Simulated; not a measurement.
Take SnS₂ in the CdI2 type structure (space group P-3m1, No. 164; a = 3.669 Å, c = 5.806 Å; layered, stacked along the Cartesian z axis) as the base. Axes: x lies along a and z along c of the hexagonal cell.

(Cell as relaxed with PBE-D3(BJ).)

Levels (PAW): PBE-D3(BJ) (420 eV, no spin-orbit coupling); r2SCAN+rVV10 (500 eV, scalar-relativistic without spin-orbit coupling).

Each level relaxes its own structure.

```
base                 PBE-D3(BJ)  r2SCAN+rVV10
-------------------  ----------  ------------
volume per atom        22.57 Å³      23.07 Å³
lattice parameter a     3.669 Å       3.661 Å
band gap                1.27 eV       1.76 eV
```

The change: uniaxial strain ε_xx = +4.16 %, all other strain components held at zero, atoms relaxed at fixed cell.

| quantity | PBE-D3(BJ) | r2SCAN+rVV10 |
|---|---|---|
| pressure (mean of the normal stresses, compression positive) | -2.09 GPa | -2.21 GPa |
| shift of the gap caused by the change | -0.28 eV | -0.33 eV |
| energy relative to the base (free energy F) | +14 meV/atom | +15 meV/atom |
| smallest direct gap | 1.29 eV | 1.89 eV |

PBE-D3(BJ)'s pressure lies 0.115 GPa above r2SCAN+rVV10's; PBE-D3(BJ)'s shift of the gap caused by the change lies 0.055 eV above r2SCAN+rVV10's; PBE-D3(BJ)'s energy relative to the base lies 1.3 meV/atom below r2SCAN+rVV10's; PBE-D3(BJ)'s smallest direct gap lies 0.60 eV below r2SCAN+rVV10's. Neither level is exact; r2SCAN+rVV10 is the comparison here, not a measurement.

Stability against distortions was not tested.
